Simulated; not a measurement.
Consider FeO in the rock salt structure (space group Fm-3m, No. 225; a = 4.246 Å; ferromagnetic; relaxed with 0.1 eV smearing). Axes: x, y, z lie along the cube axes.

The values are results of PBEsol/PAW, spin-orbit coupling left out, not measurements.

For the base:

* **Pressure**: 0.0 GPa
* **Largest site moment**: 3.41 μB

It is then changed as follows: the cell is compressed by 5.93 % along z with no lateral relaxation, atoms relaxed at fixed cell.

Question: Estimate the effect on the pressure and largest site moment.

Answer: The pressure (mean of the normal stresses, compression positive) goes from zero to 13.5 GPa; the largest site moment shrinks by 0.20 μB, from 3.41 μB to 3.21 μB.

The cells carry an imposed strain or load. Whether these cells are dynamically stable was not tested. No Hubbard U is applied and the magnetic state is the run's own (FeO ferromagnetic); small cells can't hold the antiferromagnetic order that many such compounds have, so gaps and moments can be off. The base started in P-1 and relaxed to Fm-3m at this level. In its common phase, real FeO is an antiferromagnetic insulator at low temperature.
